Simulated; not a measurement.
**The (113) surface of silicon, 1 pair of surface atoms bonded, Cl on a one-bond Si at depth 0.4 Å, H on the other 3 dangling bonds (bottom of the slab: built like the top, H on every dangling bond, free)**

Computed with PBE (plane waves to 420 eV, PAW).

Model: 44-atom slab, 16.4 Å thick at the start with caps and adatoms, 4x5x1 mesh, Fermi-Dirac 0.025 eV, dipole correction, 4 atoms held, the rest relaxed; no symmetry held; no spin, no spin-orbit, no U. In PBE it is, or lies within 0.01 eV a 1x1 cell of, the lowest of the 2 structures of its composition computed so far; subsurface sites and larger cells were not tried.

```yaml
gap_of_the_slab_on_its_k_mesh: 1.00 eV
highest_filled_level_below_the_top_vacuum_level: 5.22 eV
energy_released_by_relaxation: 1.02 eV
cost: about 13 core-minutes (a rough figure)
```
